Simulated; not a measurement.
# FeS2: pressure series

Base system: FeS$_{2}$ (space group Pa-3, No. 205; a = 5.403 Å; non-magnetic).

Cell and atoms are relaxed at each pressure.

All numbers come from r2SCAN/PAW, no spin-orbit coupling.

Notes on the quantities. band gap: an upper bound: an edge found on the path is not a true extremum; the base alone; enthalpy: H = E + PV relative to the base's energy.

| variant | band gap | lattice parameter a | enthalpy |
|---|---|---|---|
| base | 0.92 eV | 5.403 Å | – |
| pressure 4.5 GPa | 0.87 eV | 5.354 Å | +0.36 eV/atom |
| pressure 9 GPa | 0.82 eV | (withheld) | +0.72 eV/atom |
| pressure 15 GPa | 0.77 eV | 5.262 Å | +1.18 eV/atom |
| pressure 22.5 GPa | 0.72 eV | 5.207 Å | +1.74 eV/atom |
| pressure 30 GPa | 0.67 eV | (withheld) | +2.28 eV/atom |

### Question
Some entries are withheld; estimate them.

### Answer

- pressure 9 GPa, lattice parameter a: 5.312 Å
- pressure 30 GPa, lattice parameter a: 5.160 Å

Load acts through the strain it causes; cell and atoms are relaxed under it. Stability against distortions was not tested. No other phases were tried under pressure. Starting moments died away, wholly or in part, for the base; another magnetic solution may exist. The final runs are not spin-polarised.
